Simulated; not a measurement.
Base system: Mo$_{2}$N in the anti-anatase structure (space group I4_1/amd, No. 141; a = 4.254 Å, c = 8.028 Å).

(Cell as relaxed with PBE.)

Levels (PAW, earlier PAW set): PBE (420 eV, no SOC); r2SCAN (500 eV, spin-orbit coupling left out).

Each level relaxes its own structure.

```csv
base,PBE,r2SCAN
volume per atom,12.10 Å³,11.96 Å³
lattice parameter a,425.4 pm,425.5 pm
band gap,zero,zero
```

The change: a hydrostatic pressure of 7 GPa.

| quantity | PBE | r2SCAN |
|---|---|---|
| shortest interatomic distance | 208.1 pm | ___ |
| c/a ratio | 1.879 | ___ |

### Question
What does r2SCAN give?

### Answer

- shortest interatomic distance, r2SCAN: 207.7 pm
- c/a ratio, r2SCAN: 1.857

PBE's shortest interatomic distance lies 0.4 pm above r2SCAN's (0.2 %); PBE's c/a ratio lies 0.022 above r2SCAN's. Neither level is exact; r2SCAN is the comparison here, not a measurement.

Load acts through the strain it causes; cell and atoms are relaxed under it. Whether these cells are dynamically stable was not tested. Competing high-pressure phases were not computed. All final runs are without spin polarisation.
